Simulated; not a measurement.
Consider P in the black-P type structure (space group Cmce, No. 64; a = 3.302 Å, b = 10.691 Å, c = 4.467 Å; layered, stacked along the Cartesian y axis).

The other end (x = 1) is As (space group Cmce, No. 64; a model cell; layered, stacked along the Cartesian y axis): 23.53 Å³/atom, gap zero; this end may not be an ambient phase.

Level of theory: r2SCAN+rVV10, no SOC.

It is then changed as follows: As replaces 50.0 % of the P, ordered in a cell of 8 atoms (starting symmetry Cm) and fully relaxed.

Starting cell:

```yaml
crystal:
  lattice:
    - [-3.40555, 0.00000, 0.00000]
    - [1.70278, -5.51274, 0.00000]
    - [0.00000, 0.00000, 9.21302]
  atoms:
    - { symbol: P, position: [0.40092, 0.80185, 0.29255] }
    - { symbol: P, position: [0.40092, 0.80185, 0.79255] }
    - { symbol: P, position: [0.59908, 0.19815, 0.20745] }
    - { symbol: As, position: [0.59908, 0.19815, 0.70745] }
    - { symbol: As, position: [0.90092, 0.80185, 0.45745] }
    - { symbol: P, position: [0.90092, 0.80185, 0.95745] }
    - { symbol: As, position: [0.09908, 0.19815, 0.04255] }
    - { symbol: As, position: [0.09908, 0.19815, 0.54255] }
```

Task: What happens to the deviation of the volume from the linear?

Result: The deviation of the volume from the linear (Vegard-type) interpolation comes out as +0.1 %.

Task: Estimate the effect on the mixing energy.

Result: The mixing energy amounts to +0.03 eV/atom (to 0.01 eV only: unlike meshes or grids).

Task: Predict the new gap character.

Result: The gap character (in this cell's own zone, which can be folded) comes out as direct at Y₂.

Each cell is one ordered arrangement of few atoms, which overstates ordering effects compared with a random alloy. Stability against distortions was not tested. Gaps under 0.05 eV, about the width of the smearing, are given as zero. This is not the structure that As has at room temperature and ambient pressure. A zero or small gap of AsP and P can be the functional's error rather than a property of the material. k-point labels follow each cell's own Brillouin zone.
